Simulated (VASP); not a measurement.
## PbTe: band gap against strain

PbTe (rock salt, Fm-3m, 35.348 Å³/atom and stress up to 0.08 GPa in the relaxed cell, cube axes along x, y and z) under an engineering shear γ in the xy plane. PBE in VASP (plane waves, PAW), 480 eV, 8×8×8 Γ-centred mesh, Gaussian smearing 0.05 eV; ions are relaxed, or left where forces stay under 0.02 eV/Å, within the symmetry of each cell. Gaps are the smallest on the run's k-mesh, which can miss an edge that lies off it, without spin-orbit coupling; in all rows the valence edge lies at about 0.8 Å⁻¹ from Γ and the conduction edge at about 0.8 Å⁻¹ from Γ.

Here s stands for strain and Eg for gap.

| strain (%) | gap (eV) |
|---|---|
| 0.00 | 0.83 |
| 0.50 | 0.81 |
| 1.00 | 0.78 |
| 1.50 | 0.76 |
| 3.00 | ? |

The 4 complete rows are fitted with a straight line, Eg against s. Means: s 0.75000, Eg 0.795. About the means, the sum of products is -0.060000 and the sum of squares of s is 1.2500; the slope is their ratio. Least squares gives Eg = 0.831 - 0.0480·s. Residuals (row less fit): -0.001, 0.003, -0.003, 0.001; standard error 0.003 (degrees of freedom: 2). Over these rows the gap moves by -4.8 ± 0.3 eV per unit strain.

Task: Predict the withheld Eg at s = 3.00 from the fit, and compare with the calculation.

Result: Eg = 0.831 - 0.0480 × 3.0 = 0.687 eV. The calculation gives 0.69 eV, which the fit meets to the printed digits. The row lies outside the fitted rows, so this is an extrapolation. The scatter of the fitted rows lies at the last printed digit.

With Pb, Bi, Tl or Hg spin-orbit coupling changes such a gap by tenths of an eV to over 1 eV. Spin-orbit coupling is left out, which can shift this property for PbTe. Rows are the converged runs of the series near zero and its far end, less any whose ions stayed unrelaxed beside relaxed ones; series whose fitted rows scatter by over a few per cent of the range, as at a crossing or softening among them, aren't shown in this form. Most that stay on the fit to the last digits aren't either.
